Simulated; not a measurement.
Results of dielectric-dependent PBEsol hybrid (plane waves, PAW) for Bi2Te2Se (R-3m, No. 166, 5 atoms in the cell; start mp-29666).

Numerical settings: plane-wave cutoff 460 eV, 6×6×6 k mesh, Fermi–Dirac smearing 0.01 eV, exact-exchange fraction 0.023 as found, scalar-relativistic PAW data made under PBE.

Cell (relaxed with PBE-D3(BJ)):

```
Bi2SeTe2
1.0
    2.14851     1.24044     9.92910
   -2.14851     1.24044     9.92910
    0.00000    -2.48089     9.92910
Bi Te Se
2 2 1
Direct
  0.60514   0.60514   0.60514
  0.39486   0.39486   0.39486
  0.21225   0.21225   0.21225
  0.78775   0.78775   0.78775
  0.00000   0.00000   0.00000
```

Question: Estimate the band gap that the calculation returns.

Answer: 
* **band gap**: 0.07 eV (on the SCF k mesh)

Note: cell and atoms aren't relaxed at this level (largest force component 0.12 eV/Å, pressure -0.5 GPa).

Spin–orbit coupling is not included. In Bi2Te2Se, a topological insulator, it inverts the band edges at Γ and leaves an inverted gap, so the 0.07 eV here shouldn't be compared with measured gaps.

Cost on a shared machine: around 40 core-minutes (rough).

A start named mp-… is a Materials Project structure, which need not be a measured phase.
